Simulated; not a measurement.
Base system: CuAu (space group P4/mmm, No. 123; a = 2.8129 Å, c = 3.5930 Å; relaxed with 0.1 eV smearing). Axes: x, y, z lie along a, b, c of the conventional cell.

The values are results of Kohn–Sham DFT with the PBEsol functional, run with PAW and 420 eV plane waves, scalar-relativistic without spin-orbit coupling, not measurements.

For the base:

| Quantity | Result |
|---|---|
| Band gap | zero |
| Volume per atom | 14.21 Å³ |

Now apply this change: biaxial strain +0.50 %, plane normal [001], relaxed out of plane (Cartesian); in-plane vectors clamped, the third vector and the atoms free.

How does this affect the in-plane stress?

The mean in-plane stress (compression positive) amounts to roughly -0.3 GPa, on a 20×20×16 k-mesh with 0.1 eV smearing. The relaxed cell is sensitive to these settings: with 16×16×13 and 0.05 eV the unstrained a is 2.8226 Å, a shift comparable to the strain applied here, so the stress is only a rough guide.

What happens to the band gap?

The band gap is still zero.

What does the calculation give for the volume per atom after the change?

The volume per atom hardly moves (14.23 Å³ after the change, 14.21 Å³ before).

Whether these cells are dynamically stable was not tested. All final runs are without spin polarisation.
